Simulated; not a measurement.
The reference is GaN in the NiAs type structure (space group P6_3/mmc, No. 194; a = 2.969 Å, c = 5.041 Å; a model cell, its experimental status unchecked). Axes: x lies along a and z along c of the hexagonal cell.

It is then changed as follows: compressive biaxial strain of 0.81 % in the plane normal to [001], as in epitaxy on a mismatched substrate; the out-of-plane cell vector and the atoms relax.

Levels (PAW): PBEsol (420 eV, no spin-orbit coupling); r2SCAN (500 eV, without spin-orbit coupling); HSE06 (420 eV, no spin-orbit coupling).

At the geometry relaxed with PBEsol, these levels gave the following band gaps, in shuffled order: (a) 2.66 eV, (b) 1.21 eV, (c) 1.89 eV.

**Question.** Match each gap to its level.

**Answer.** (a) HSE06; (b) PBEsol; (c) r2SCAN.

Single points use the geometry relaxed with PBEsol. HSE06 was sampled on its mesh, a few special points and the semilocal edge points, so its gap is an upper bound. Whether these cells are dynamically stable was not tested. This is not the structure that GaN has at room temperature and ambient pressure.
